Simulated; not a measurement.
Take HfO2 in the fluorite structure (space group Fm-3m, No. 225; a = 5.0589 Å) as the base.

The other end (x = 1) is ZrO$_{2}$ in the fluorite structure (space group Fm-3m, No. 225): 10.98 Å³/atom, gap 3.89 eV; this end may not be an ambient phase.

Calculations: r2SCAN, spin-orbit coupling left out, earlier PAW set.

Zr replaces a fraction x of Hf; each row is one arrangement (x, atoms in the cell, starting space group or random), fully relaxed.

One change was made to it. Results:

The gap character (in this cell's own zone, which can be folded) comes out as indirect, M → Γ; the band gap decreases by 0.43 eV to 3.87 eV.

### Question
Name the change that was made.
A) x(Zr) = 0.25, 12 atoms, C2/m
B) x(Zr) = 0.75, 12 atoms, I4/mmm
C) x(Zr) = 0.75, 12 atoms, P4/mmm

### Answer
C, x(Zr) = 0.75, 12 atoms, P4/mmm. For comparison, the band gap in the other runs: x(Zr) = 0.75, 12 atoms, I4/mmm gives 3.91 eV; x(Zr) = 0.25, 12 atoms, C2/m gives 4.11 eV.

Each cell is one ordered arrangement of few atoms, which overstates ordering effects compared with a random alloy. Spin-orbit coupling, missing from the scalar runs, can matter with Hf. No phonon test of stability was made. This is not the structure that HfO2 has at room temperature and ambient pressure. This is not the structure that ZrO2 has at room temperature and ambient pressure. k-point labels follow each cell's own Brillouin zone.
